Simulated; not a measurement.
## How far PBE and PBEsol part for BaF2, strain tensor (xx, yy, zz, yz, xz, xy) = (−0.99, +0.87, −0.57, −0.22, +0.04, +0.37) %

Start from BaF2 in the fluorite structure (space group Fm-3m, No. 225; a = 6.2464 Å). Axes: x, y, z lie along the cube axes.

(Cell as relaxed with PBE.)

Levels (PAW): PBE (420 eV, scalar-relativistic without spin-orbit coupling); PBEsol (420 eV, no spin-orbit coupling).

Each level relaxes its own structure.

```csv
base,PBE,PBEsol
volume per atom,20.31 Å³,19.27 Å³
lattice parameter a,6.246 Å,6.137 Å
band gap,6.73 eV,6.83 eV
```

The change: strain tensor (xx, yy, zz, yz, xz, xy) = (−0.99, +0.87, −0.57, −0.22, +0.04, +0.37) %; the atoms relax in the strained cell.

| quantity | PBE | PBEsol |
|---|---|---|
| electron mass | 0.49 mₑ (at Γ) | 0.48 mₑ (at Γ) |
| band gap | 6.74 eV | 6.84 eV |
| smallest direct gap | 6.82 eV | 6.95 eV |
| pressure (mean of the normal stresses, compression positive) | 0.38 GPa | 0.43 GPa |

PBE's band gap lies 0.10 eV below PBEsol's; PBE's smallest direct gap lies 0.13 eV below PBEsol's. Neither level is exact; PBEsol is the comparison here, not a measurement.

Effective masses come from finite differences of ±0.01 Å⁻¹. Whether these cells are dynamically stable was not tested.
